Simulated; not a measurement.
For CaTiO3 (Pnma, No. 62), LDA (PAW) gives:

- equilibrium volume per atom = 10.68 Å³/atom
- bulk modulus = 202 GPa
- cohesive energy = 7.57 eV/atom
- band gap = 2.43 eV
- enthalpy of formation = -3.549 eV/atom

Task: What does PBEsol (plane waves, PAW) give for the same quantities?

Result: 
- equilibrium volume per atom: 11.01 Å³/atom (goes up by 3.1 %)
- bulk modulus: 186 GPa (decreases by 7.9 %)
- cohesive energy: 6.88 eV/atom (decreases by 0.69 eV/atom)
- band gap: 2.43 eV (stays essentially unchanged)
- formation enthalpy: -3.253 eV/atom (moves by +0.296 eV/atom)

Changes are worked out from the printed values.

Unless a cell is named, each level is at its own relaxed cell (LDA 10.68, PBEsol 11.01 Å³/atom).

Cohesive energies are taken against spin-polarised atoms, with Ti at a moment of 4 μB (a quintet); the real Ti atom's ground state is a triplet.

Density-functional gaps are differences of (generalised) Kohn–Sham levels.

Caveats: the relaxation could not lower the start's symmetry, so the cell can be a saddle point above a distorted one (LDA, PBEsol). The program's density-functional and Hartree–Fock values are scalar-relativistic unless marked +SOC, with PAW data made under PBE.
